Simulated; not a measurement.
Input for Bi2(S,Se)3 alloy cell Bi4SSe5 (stibnite start):

Input:
```yaml
crystal:
  lattice:
    - [0.0, 4.1152483, 0.0]
    - [0.0, 0.0, 11.5357533]
    - [12.1291233, 0.0, 0.0]
  atoms:
    - { symbol: Bi, position: [0.75, 0.03809, 0.14032] }
    - { symbol: Bi, position: [0.25, 0.96191, 0.85968] }
    - { symbol: Bi, position: [0.25, 0.53809, 0.35968] }
    - { symbol: Bi, position: [0.75, 0.46191, 0.64032] }
    - { symbol: Bi, position: [0.25, 0.32959, 0.03381] }
    - { symbol: Bi, position: [0.75, 0.67041, 0.96619] }
    - { symbol: Bi, position: [0.75, 0.82959, 0.46619] }
    - { symbol: Bi, position: [0.25, 0.17041, 0.53381] }
    - { symbol: Se, position: [0.75, 0.12753, 0.94835] }
    - { symbol: Se, position: [0.25, 0.87247, 0.05165] }
    - { symbol: Se, position: [0.25, 0.62753, 0.55165] }
    - { symbol: Se, position: [0.75, 0.37247, 0.44835] }
    - { symbol: Se, position: [0.25, 0.1921, 0.20533] }
    - { symbol: S, position: [0.75, 0.8079, 0.79467] }
    - { symbol: Se, position: [0.75, 0.6921, 0.29467] }
    - { symbol: Se, position: [0.25, 0.3079, 0.70533] }
    - { symbol: S, position: [0.75, 0.0541, 0.62735] }
    - { symbol: Se, position: [0.25, 0.9459, 0.37265] }
    - { symbol: Se, position: [0.25, 0.5541, 0.87265] }
    - { symbol: Se, position: [0.75, 0.4459, 0.12735] }
basis:
  ecutwfc: 420
  ecutrho_ratio: 4
  xc_grid: 2
kpoints:
  mp_grid: { grid: [6, 2, 2] }
  band_path: { path: [VBM, CBM], npoints: 4 }
hamiltonian:
  xc: pbe
  dispersion: d3bj
  pseudopotentials: { kind: paw }
scf:
  n_extra_bands: 21
  occupations: { method: fermi_dirac, width: 0.01 }
output:
  forces: true
  stress: true
  eigenstates:
    kpoints:
      - [0.0, 0.0, 0.0]
      - [0.0, 0.0, -0.5]
      - [-0.5, 0.0, 0.0]
      - [0.0, -0.5, 0.0]
    e_range: [-4.0, 6.0]
    localisation: true
relax:
  f_tol: 0.03
  max_steps: 90
  cell: { stress_tol: 0.15 }
```

Level of theory: PBE+D3(BJ) (plane waves to 420 eV, PAW). No spin–orbit coupling. Its k-point mesh 6×2×2, Fermi–Dirac width 0.01 eV.

### Question
What does the end of the output print (band table and long remarks left out, numbers rounded to eight decimals)?

### Answer
```
SCF converged after 6 iterations
Free energy (F): -155682.367013 eV
Harris-Foulkes:  -155682.367013 eV  (|F-HF|=4.66e-10)
Internal energy: -155682.367013 eV  (E = F + TS)
E sigma→0 (E₀):  -155682.367013 eV
Fermi energy:    9.535167 eV
--- Per-component energies (eV) ---
  E_band       = -4485.544652
  E_kinetic    = 3810.136391
  E_local      = -37446.241328  (includes V_loc(G=0)·N_el)
  E_nonlocal   = -1404.167534
  E_hartree    = 16490.439890
  E_xc         = -2454.049019
  E_vxc        = -2318.752769  (∫ρ·V_xc dr)
  E_paw        = -105615.531040  (= ΣΔE_a)
  E_vpaw       = -107.388882  (= ΣTr[D̂ρ^β])
  E_aug_tail   = -0.009318  (compensation charges beyond the density's cutoff)
  E_ewald      = -29054.738873
  E_disp       = -8.206182  (pairwise vdW)
  E_smearing   = 0.000000  (= −TS)
  E_closure    = 0.000000  (closes the sum)
  Σ components = -155682.367013   (vs F -155682.367013, Δ=0.00e0)
--- Forces (eV/Å), atoms counted from 1 ---
  atom   1  Bi    -0.00077246     0.00000000    -0.00964083
  atom   2  Bi    -0.01076556     0.00000000    -0.00264797
  atom   3  Bi     0.01502663    0.00000000     0.00005578
  atom   4  Bi     0.01337639    0.00000000     0.00450707
  atom   5  Bi    -0.01804380     0.00000000    -0.00163784
  atom   6  Bi     0.01648912     0.00000000    -0.00998114
  atom   7  Bi     0.00996500    0.00000000     0.00773683
  atom   8  Bi    -0.00083266     0.00000000    -0.00285860
  atom   9  Se    -0.00354711    0.00000000     0.00818099
  atom  10  Se     0.01378251     0.00000000    -0.00083664
  atom  11  Se    -0.00096214     0.00000000    -0.01139857
  atom  12  Se    -0.01749009    0.00000000     0.00638631
  atom  13  Se     0.01187083    0.00000000     0.00388172
  atom  14  S      0.00525197    0.00000000     0.00943609
  atom  15  Se    -0.01104119     0.00000000    -0.00263406
  atom  16  Se     0.01375886    0.00000000     0.00196125
  atom  17  S     -0.00845834     0.00000000    -0.00053204
  atom  18  Se    -0.01873149     0.00000000    -0.00231576
  atom  19  Se    -0.00501395    0.00000000     0.00390219
  atom  20  Se    -0.00386527     0.00000000    -0.00156339
  max |Σ_I F_I| component: 2.73e-6 eV/Å
--- Stress (GPa, compression-positive) ---
        0.066194       0.000000      -0.001028
        0.000000       0.030439      0.000000
       -0.001028      0.000000       0.030870
  P = ⅓ Tr σ = 0.0425 GPa (0.425 kbar)
--- Relaxed structure (7 steps of the walk, 7 accepted, 1 SCFs on fresh bases) ---
  F+E_penalty+E_count = -155682.36701275 eV   max|allowed force component| = 1.873e-2 eV/Å   (the final SCF, on the basis selected at the relaxed cell)
  cell:  # Å, volume = 538.6272 Å³
    - [0.0, 4.09564403, 0.0]
    - [0.05665577, 0.0, 11.36611480]
    - [11.57084746, 0.0, 0.05957000]
  atoms:
    - { symbol: Bi, position: [0.75000000, 0.03776007, 0.16261070] }
    - { symbol: Bi, position: [0.25000000, 0.96589062, 0.83254421] }
    - { symbol: Bi, position: [0.25000000, 0.53842692, 0.33838747] }
    - { symbol: Bi, position: [0.75000000, 0.45500630, 0.66250018] }
    - { symbol: Bi, position: [0.25000000, 0.33242976, 0.00409081] }
    - { symbol: Bi, position: [0.75000000, 0.67895250, 0.98603916] }
    - { symbol: Bi, position: [0.75000000, 0.82697589, 0.50362629] }
    - { symbol: Bi, position: [0.25000000, 0.16490691, 0.50892520] }
    - { symbol: Se, position: [0.75000000, 0.13372186, 0.94289509] }
    - { symbol: Se, position: [0.25000000, 0.86815653, 0.05223440] }
    - { symbol: Se, position: [0.25000000, 0.62873670, 0.55876263] }
    - { symbol: Se, position: [0.75000000, 0.36022817, 0.44418463] }
    - { symbol: Se, position: [0.25000000, 0.20088542, 0.22135358] }
    - { symbol: S, position: [0.75000000, 0.81073110, 0.78341311] }
    - { symbol: Se, position: [0.75000000, 0.70359043, 0.28337128] }
    - { symbol: Se, position: [0.25000000, 0.29120133, 0.72532131] }
    - { symbol: S, position: [0.75000000, 0.05219601, 0.62121617] }
    - { symbol: Se, position: [0.25000000, 0.94147713, 0.37655334] }
    - { symbol: Se, position: [0.25000000, 0.55886909, 0.86664986] }
    - { symbol: Se, position: [0.75000000, 0.44985726, 0.12532058] }
```

Cost: around 40 core-minutes (rough).
